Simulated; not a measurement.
An ideal cubic perovskite cell is held by its symmetry; such compounds can tilt or shift off centre at room temperature.

No gap correction and no spin-orbit coupling; mid-gap values are interpolated between computed energies.

A. GeO$_{2}$ (P3_221, 9 atoms a cell, 13.5 Å³ an atom), along the normal of (111)
B. CsPbI3 (Pm-3m, cubic perovskite, 5 atoms a cell, 49.4 Å³ an atom), along the normal of (111)
C. LaAlO3 (Pm-3m, cubic perovskite, 5 atoms a cell, 10.8 Å³ an atom), along the normal of (001)

Problem. Rank these by mid-gap decay constant of the slowest evanescent state (lowest first), as r2SCAN gives it.

Solution. B (0.12 1/Å), A (0.35 1/Å), C (0.39 1/Å)
